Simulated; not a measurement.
**Hypothetical rutile TaSe2: response to strain**

The reference is TaSe$_{2}$ in the rutile structure (space group P4_2/mnm, No. 136; a = 6.367 Å, c = 3.486 Å; a hypothetical phase, not in the database extracts checked). Axes: x, y, z lie along a, b, c of the conventional cell.

Strains are applied to the cell and any free atomic positions relax; under biaxial strain the out-of-plane vector relaxes too; under stress the whole cell relaxes.

Calculations: PBE, spin-orbit coupling left out.

Notes on the quantities. energy relative to the base: free energy F.

| case | energy relative to the base | volume per atom | space group |
|---|---|---|---|
| base | 0 meV/atom | 23.55 Å³ | P4_2/mnm (No. 136) |
| biaxial strain −2.00 %, plane normal [001], relaxed out of plane | – | 23.04 Å³ | P4_2/mnm (No. 136) |
| isotropic strain −3.48 % | [?] | 21.18 Å³ | P4_2/mnm (No. 136) |
| isotropic strain +0.38 % | +0.8 meV/atom | 23.82 Å³ | P4_2/mnm (No. 136) |
| isotropic strain +1.27 % | +9.0 meV/atom | 24.46 Å³ | P4_2/mnm (No. 136) |
| uniaxial stress, 5 GPa tension along z | +21 meV/atom | 24.11 Å³ | P4_2/mnm (No. 136) |
| uniaxial stress, 2 GPa compression along z | +2.4 meV/atom | 23.36 Å³ | P4_2/mnm (No. 136) |
| uniaxial stress, 2 GPa tension along x | -9.5 meV/atom | 22.73 Å³ | Pnnm (No. 58) |

Some entries are withheld; estimate them.


- isotropic strain −3.48 %, energy relative to the base: +84 meV/atom

Without a gap, meshes like the base's 8×8×13 leave anisotropic stresses uncertain by several tenths of a GPa, and small strain energies with them. The rutile base is not the lowest-energy structure here: under tension along x the cell changes to an orthorhombic Pnnm structure that lies below it in energy, so that row shows a structural change and not an elastic response. The base was relaxed within its own symmetry and may be unstable to this distortion. Stability under load was not tested beyond the relaxation. All final runs are without spin polarisation. A magnetic state of this hypothetical phase is therefore not ruled out.
